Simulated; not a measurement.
Start of a relaxation of rock-salt PbS (1 1 1) on zinc-blende GaSb (1 1 1) (film strained to the substrate, started from cuts of the bulks and a machine-learned relaxation; slabs Ga4Sb4 and Pb4S4, which can lie off the formulas), prepared with a machine-learned potential:

```yaml
crystal:
  lattice:
    - [4.39298, 0.00000, 0.01898]
    - [2.19649, 3.80443, 0.00210]
    - [-0.77366, 1.52016, 28.25115]
  atoms:
    - { symbol: Ga, position: [0.67842, 0.62767, 0.12586] }
    - { symbol: Ga, position: [0.07654, 0.90699, 0.25458] }
    - { symbol: Ga, position: [0.44975, 0.20281, 0.38150] }
    - { symbol: Ga, position: [0.77209, 0.46014, 0.50409] }
    - { symbol: Sb, position: [0.62138, 0.71292, 0.03285] }
    - { symbol: Sb, position: [0.02475, 0.94746, 0.16019] }
    - { symbol: Sb, position: [0.42078, 0.22828, 0.28659] }
    - { symbol: Sb, position: [0.79123, 0.52366, 0.41418] }
    - { symbol: Pb, position: [0.96839, 0.74288, 0.61244] }
    - { symbol: Pb, position: [0.34229, 0.99997, 0.73065] }
    - { symbol: Pb, position: [0.72234, 0.28746, 0.84902] }
    - { symbol: Pb, position: [0.25812, 0.41757, 0.97295] }
    - { symbol: S, position: [0.31207, 0.01103, 0.54025] }
    - { symbol: S, position: [0.67769, 0.33357, 0.66006] }
    - { symbol: S, position: [0.02243, 0.64695, 0.77889] }
    - { symbol: S, position: [0.34162, 0.96618, 0.89646] }
```

Level of theory: PBE (plane waves to 420 eV, PAW). No spin–orbit coupling; the runs are not spin-polarised. Its k-point mesh 6×6×1, Fermi–Dirac width 0.05 eV.

Held fixed: cell quantities a, b, gamma; free forces relaxed under 0.04 eV/Å.

Q: What does it relax into, and how much energy is released?

A: The energy falls by 0.488 eV, and the end has space group P1.

```yaml
crystal:
  lattice:
    - [4.39172, -0.00042, 0.10702]
    - [2.19512, 3.80398, 0.09730]
    - [-0.20992, 1.90142, 28.83971]
  atoms:
    - { symbol: Ga, position: [0.64883, 0.66708, 0.13101] }
    - { symbol: Ga, position: [0.99665, 0.92846, 0.25598] }
    - { symbol: Ga, position: [0.34623, 0.18712, 0.38061] }
    - { symbol: Ga, position: [0.70710, 0.44718, 0.50622] }
    - { symbol: Sb, position: [0.60247, 0.73418, 0.03920] }
    - { symbol: Sb, position: [0.98694, 0.98202, 0.16287] }
    - { symbol: Sb, position: [0.33545, 0.24332, 0.28733] }
    - { symbol: Sb, position: [0.68495, 0.50260, 0.41133] }
    - { symbol: Pb, position: [0.06037, 0.72027, 0.60821] }
    - { symbol: Pb, position: [0.41774, 0.97784, 0.72957] }
    - { symbol: Pb, position: [0.78571, 0.23235, 0.85133] }
    - { symbol: Pb, position: [0.25536, 0.43824, 0.97843] }
    - { symbol: S, position: [0.37551, 0.10010, 0.53052] }
    - { symbol: S, position: [0.73329, 0.36041, 0.65416] }
    - { symbol: S, position: [0.08960, 0.61897, 0.77617] }
    - { symbol: S, position: [0.45368, 0.87541, 0.89760] }
```
